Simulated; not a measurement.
# PBE against r2SCAN: Ti3SiC2, uniaxial stress, 2 GPa compression along x

Consider Ti3SiC2 (space group P6_3/mmc, No. 194; a = 3.073 Å, c = 17.723 Å). Axes: x lies along a and z along c of the hexagonal cell.

(Cell as relaxed with PBE.)

Levels (PAW): PBE (420 eV, spin-orbit coupling left out); r2SCAN (500 eV, no spin-orbit coupling).

Each level relaxes its own structure.

| base | PBE | r2SCAN |
|---|---|---|
| volume per atom | 12.08 Å³ | 12.00 Å³ |
| lattice parameter a | 3.073 Å | 3.067 Å |
| band gap | zero | zero |

It is then changed as follows: uniaxial stress, 2 GPa compression along x; all other stress components relax to zero.

```json
[
 {"quantity": "shortest interatomic distance", "PBE": "2.088 Å", "r2SCAN": "2.084 Å"},
 {"quantity": "energy relative to the base (free energy F)", "PBE": "+0.5 meV/atom", "r2SCAN": "+0.4 meV/atom"},
 {"quantity": "band gap", "PBE": "zero", "r2SCAN": "zero"}
]
```

PBE's shortest interatomic distance lies 0.0033 Å above r2SCAN's (0.2 %); the two agree on the band gap. Neither level is exact; r2SCAN is the comparison here, not a measurement.

Without a gap, meshes like the base's 14×14×3 leave anisotropic stresses uncertain by several tenths of a GPa, and small strain energies with them. Load acts through the strain it causes; cell and atoms are relaxed under it. Beyond what the load breaks, stability against distortions was not tested. All final runs are without spin polarisation.
